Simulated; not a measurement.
How the formation enthalpy of rock-salt GaP (model structure) moves with the method

No measured value is used here.

```json
[
 {"level (code)": "LDA", "value (eV/atom)": "-0.066"},
 {"level (code)": "PBE-D4", "value (eV/atom)": "-0.085"},
 {"level (code)": "rVV10", "value (eV/atom)": "0.021"}
]
```

LDA, PBE-D4, rVV10: an element's reference phase differs from the standard state of thermochemical tables. Each level is taken at its own relaxed cell. The program's density-functional and Hartree–Fock values are scalar-relativistic unless marked +SOC, with PAW data made under PBE.

A model structure was made by putting elements into a prototype or built by hand; it is no filed structure, need not be a known phase, and can be a saddle point held by its symmetry.

The program is a code for electronic structure.
